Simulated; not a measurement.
Output of an unnamed-code run (abridged):

```
WARN dft: RAYON_NUM_THREADS=1 ignored (pool sized by the plan → 1); use --threads N
Pseudopotentials: kind: paw
Pseudopotential: Ca, paw, valence charge 10
Pseudopotential: F, paw, valence charge 7
Crystal: 3 atoms, lattice volume = 41.306 Å³
Basis set: ecut = 420 eV, 869 PW (Γ), exchange–correlation on 54×54×54 points (8 copies of the dense FFT grid, shifted against one another)
Bands: 16, of which v1, the nominal top of the filled ones, is band 12 counted from 1 (11 counted from 0)
Symmetry: 8 space group operations
Space group: I4mm (ITA 107), of the structure as read, at distance tolerance 3.5e-5 Å
k-points: 59 of 512 (time reversal used)
Initial density: superposition of atomic densities (neutral atoms: chi_scale 0, normalization atom), corrected by the library's trained network
Initial wavefunctions: pseudopotential atomic-orbital guess
Eigensolver: davidson
Functional: x = pbe(κ = 0.804, μ = 0.2195149727645171), c = pbe(β = 0.06672455060314922)
SCF iter   1: F=—  HF=-3439.803848 eV  |F-HF|=—  |Δ(HF+E_count)|=         —  Δρ=8.55e-4  dr2=1.87e-4  ethr=1.77e-3  ⟨swp⟩=7.1  Hψ=5948  notcnv=0
all-band conjugate gradients solve this SCF's bands
preconditioner: auto → none
SCF iter   2: F=—  HF=-3439.804208 eV  |F-HF|=—  |Δ(HF+E_count)|=   3.60e-4  Δρ=1.15e-3  dr2=3.98e-4  ethr=7.80e-7  ⟨swp⟩=2.2  Hψ=2334  notcnv=0
SCF iter   3: F=—  HF=-3439.804137 eV  |F-HF|=—  |Δ(HF+E_count)|=   7.11e-5  Δρ=4.15e-4  dr2=5.80e-5  ethr=7.80e-7  ⟨swp⟩=2.0  Hψ=1298  notcnv=0
SCF iter   4: F=—  HF=-3439.803993 eV  |F-HF|=—  |Δ(HF+E_count)|=   1.44e-4  Δρ=6.85e-5  dr2=1.08e-6  ethr=2.42e-7  ⟨swp⟩=2.1  Hψ=1500  notcnv=0
iter 5 did not close the SCF: its close was put off for the readings that it lacked (scf_convergence_deferred on its scf_iter line)
SCF iter   5: F=-3439.803997 eV  HF=-3439.803997 eV  |F-HF|=4.20e-8  |Δ(HF+E_count)|=   3.43e-6  Δρ=1.86e-5  dr2=8.80e-8  ethr=4.52e-9  ⟨swp⟩=2.1  Hψ=1622  notcnv=0
SCF iter   6: F=-3439.803997 eV  HF=-3439.803997 eV  |F-HF|=8.00e-9  |Δ(HF+E_count)|=   8.92e-9  Δρ=6.07e-6  dr2=1.21e-8  ethr=3.67e-10  ⟨swp⟩=1.9  Hψ=3117  notcnv=0
SCF 1 converged in 6 iterations: F = -3439.803997 eV  dr2 = 1.21e-8
SCF converged after 6 iterations
Free energy (F): -3439.803997 eV
Harris-Foulkes:  -3439.803997 eV  (|F-HF|=8.00e-9)
Internal energy: -3439.803997 eV  (E = F + TS)
E sigma→0 (E₀):  -3439.803997 eV
Fermi energy:    6.818875 eV
--- Per-component energies (eV) ---
  E_band       = -189.862591
  E_kinetic    = 693.561882
  E_local      = -1800.498855  (includes V_loc(G=0)·N_el)
  E_nonlocal   = 210.074706
  E_hartree    = 641.128326
  E_xc         = -298.942323
  E_vxc        = -378.461569  (∫ρ·V_xc dr)
  E_paw        = -1259.527751  (= ΣΔE_a)
  E_vpaw       = -196.796147  (= ΣTr[D̂ρ^β])
  E_aug_tail   = 0.004102  (compensation charges beyond the density's cutoff)
  E_ewald      = -1625.604084
  E_smearing   = -0.000000  (= −TS)
  E_closure    = -0.000000  (closes the sum)
  Σ components = -3439.803997   (vs F -3439.803997, Δ=0.00e0)
--- Forces (eV/Å), atoms counted from 1 ---
  atom   1  Ca     0.00000000    -0.00000000    -0.20137652
  atom   2  F     -0.00000000    -0.00000000     0.10068805
  atom   3  F      0.00000000     0.00000000     0.10068805
  max |Σ_I F_I| component: 4.25e-7 eV/Å
--- Stress (GPa, compression-positive) ---
        1.141172       0.000000       0.000000
        0.000000       1.141172       0.000000
        0.000000       0.000000       1.095999
  P = ⅓ Tr σ = 1.1261 GPa (11.261 kbar)
  The stress holds the Pulay correction. Without it, at fixed plane waves, as pw.x and ABINIT print it: P = 0.5593 GPa
--- Band table (eV; the first three rows and the last of 59) ---
  k-point 0: bands = ["-32.9024", "-16.7030", "-15.9555", "-13.8414", "-13.8414", "-13.8389", "1.1328", "1.1333", "1.1333", "2.9350", "2.9379", "2.9379", "10.4101", "12.3114", "12.3240", "14.3060"]
  k-point 1: bands = ["-32.8979", "-16.7417", "-15.9939", "-13.8472", "-13.8472", "-13.7713", "1.1943", "1.2021", "1.2634", "2.7600", "2.8678", "2.8686", "10.8063", "12.3428", "12.3535", "14.1599"]
  k-point 2: bands = ["-32.8871", "-16.8072", "-16.1177", "-13.8610", "-13.8594", "-13.6035", "1.3744", "1.3815", "1.5520", "2.3897", "2.6897", "2.6902", "11.7064", "12.4182", "12.4241", "13.9304"]
  k-point 58: bands = ["-32.8617", "-17.0234", "-16.2470", "-13.9386", "-13.9386", "-13.1958", "0.5412", "1.5660", "1.5660", "2.8392", "2.8392", "3.1910", "11.2861", "12.6486", "13.2012", "13.9702"]
```

The structure:

```
CELL_PARAMETERS angstrom
      0.00000     2.74365     2.74365
      2.74365     0.00000     2.74365
      2.74365     2.74365     0.00000
ATOMIC_POSITIONS crystal
  Ca 0.00911 0.00911 0.99089
  F  0.25000 0.25000 0.25000
  F  0.75000 0.75000 0.75000
```

Write an input that gives this output.

Other spellings and defaults could give the same log, and not every line can be read from it. The input that was run (DFT, PBE, plane waves, default PAW files):

Unnamed-code input:
```yaml
crystal:
  lattice:
    - [0.000000, 2.743650, 2.743650]
    - [2.743650, 0.000000, 2.743650]
    - [2.743650, 2.743650, 0.000000]
  atoms:
    - { symbol: Ca, position: [0.009112, 0.009112, -0.009112] }
    - { symbol: F, position: [0.250000, 0.250000, 0.250000] }
    - { symbol: F, position: [0.750000, 0.750000, 0.750000] }
basis:
  ecutwfc: 420.0
kpoints:
  mp_grid:
    grid: [8, 8, 8]
hamiltonian:
  xc: pbe
  pseudopotentials:
    kind: paw
scf:
  occupations:
    method: fermi_dirac
    width: 0.02
output:
  forces: true
  eigenvalues: true
  stress: true
```

The starting cell has typed, rounded lattice constants, without a prior relaxation at this level. Its lattice was rescaled by up to half a per cent. One atom was moved a little off its site on purpose. The unnamed code's pressure includes its estimate of the finite-basis (Pulay) stress. Without the estimate this run gives 0.56 GPa.

The unnamed code is a program for electronic structure.
